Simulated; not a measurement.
## Step by step: formation energy of Si2N2O (Cmc2₁) from the elements

Consider the formation energy of Si2N2O (Cmc2₁) from the elements. Reaction: 2 Si (diamond) + 1/2 O2 (gas) + N2 (gas) → Si2N2O (Cmc2₁). A negative value means that the right-hand side lies lower. The value is per atom of the solid.

Si2N2O (Cmc2₁), 10 atoms in the cell. Conventional cell: a = 8.9628 Å, b = 5.5484 Å, c = 4.8967 Å, α = β = γ = 90.00°.

The program with PAW potentials; structures come from PBE relaxations, nuclei static, no net charge. The program runs with its default PAW set. Other levels take these structures. The lattices are those relaxed with PBE, so at other levels the solids can be strained, which adds to the spread. A dispersion term (D3(BJ), or D4 for r2SCAN) was computed beside these levels and is taken off wherever the name lacks it.

Total energies of the cells in eV, at zero smearing width. They compare only within one column; the weights balance every element.

```
cell            atoms  weight          PBE       PBEsol
--------------  -----  ------  -----------  -----------
Si2N2O (Cmc2₁)     10      +1  -5225.30104  -5133.72627
Si (diamond)        2      −2  -1271.61962  -1242.97967
O2 (gas)            2      −1  -1129.93688  -1116.56354
N2 (gas)            2      −2   -768.02626   -756.94351
```

PBE: (-5225.30104) − 2 × (-1271.61962) − (-1129.93688) − 2 × (-768.02626) = -16.072 eV; dividing by 10 atoms gives -1.61 eV/atom.

PBEsol: (-5133.72627) − 2 × (-1242.97967) − (-1116.56354) − 2 × (-756.94351) = -17.316 eV; dividing by 10 atoms gives -1.73 eV/atom.

What follows from the PBE value: A formula unit of Si2N2O has 5 atoms, so it forms with -1.6072 × 5 = -8.036 eV, or -775.4 kJ/mol at 96.485 kJ/mol per eV.
